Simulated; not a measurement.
# The (000-1) surface of wurtzite CdS, from a spin-polarised start, S-terminated, ideal S-terminated 1x1 (bottom of the slab: 2 H on 4 bottom sites)

All values below come from PBE (plane waves to 420 eV, PAW).

Model: 34-atom slab, 12.9 Å thick at the start with caps and adatoms (thin: gaps and levels are the slab's own), 3x3x1 mesh, Fermi-Dirac 0.025 eV, dipole correction, 8 atoms held, the rest relaxed; symmetry of the start imposed; spin-polarised from one start with parallel moments (other orders not tried), ending with about 1.5 μB a cell, a value that depends on the mesh; orders that need a larger cell were not tried, no spin-orbit, no U. The slab shows no gap over 0.04 eV on its mesh. It is one candidate, not shown to be the stable structure of the face.

```json
{
  "work_function_of_the_top_face": "6.73 eV",
  "energy_released_by_relaxation": "1.05 eV per 34-atom cell (2x2), both faces together; the largest shift, 0.61 Å, is of bare Cd atoms on the bottom face",
  "cost": "very roughly 40 core-minutes"
}
```
